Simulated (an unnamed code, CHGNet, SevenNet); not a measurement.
GaSe (P-6m2, No. 187): properties by level of theory

| level (code) | equilibrium lattice constant a (Å) | c axis length (Å) |
|---|---|---|
| CHGNet 0.3.0 | 3.827 | (withheld) |
| CHGNet-r²SCAN | (withheld) | 15.978 |
| SevenNet-l3i5 | 3.820 | 17.392 |
| r²SCAN (unnamed code) | 3.772 | 16.670 |

**Question.** Complete the blanks.

**Answer.** 
- CHGNet 0.3.0, c axis length (Å): 16.140
- CHGNet-r²SCAN, equilibrium lattice constant a (Å): 3.779

Caveats: for a layered or molecular solid the relaxed cell lies over 5 % above the published volume, where the minimum can be shallow (r²SCAN); the cell comes from a level without a dispersion term, which matters for the spacing of layers, chains or molecules (r²SCAN). The unnamed code's density-functional and Hartree–Fock values are scalar-relativistic unless marked +SOC, with PAW data made under PBE.

Computed values are for the static lattice.

The unnamed code is a first-principles code.
